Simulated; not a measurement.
The reference is BaAg$_{2}$GeS$_{4}$ (space group I-42m, No. 121).

```
BaAg2GeS4
1.0
   -3.42299     3.42299     4.13971
    3.42299    -3.42299     4.13971
    3.42299     3.42299    -4.13971
Ge Ag S Ba
1 2 4 1
Direct
  0.50000   0.50000   0.00000
  0.75000   0.25000   0.50000
  0.25000   0.75000   0.50000
  0.53362   0.53362   0.37930
  0.46638   0.84569   0.00000
  0.15431   0.15431   0.62070
  0.84569   0.46638   0.00000
  0.00000   0.00000   0.00000
```

Cartesian axes are those of the cell as printed.

The values are results of PBE, scalar-relativistic without spin-orbit coupling, not measurements.

For the base:

Electron mass: 0.27 mₑ along c, 0.18 mₑ across (at Γ)

Modification: a pure shear with ε_xz = ε_zx = 0.0120, atoms relaxed at fixed cell.

Task: What does the calculation give for the electron mass and stress after the change?

Result: The electron mass becomes 0.27 mₑ along z, 0.18 mₑ across (at Γ) (base: 0.27 mₑ along c, 0.18 mₑ across (at Γ)); the stress (xx, yy, zz, yz, xz, xy; compression positive) is (0.00, -0.01, 0.01, 0.00, -0.43, 0.00) GPa.

The levels and masses belong to the bands next to the band gap. The cells carry an imposed strain or load. Effective masses come from finite differences of ±0.01 Å⁻¹. Whether these cells are dynamically stable was not tested.
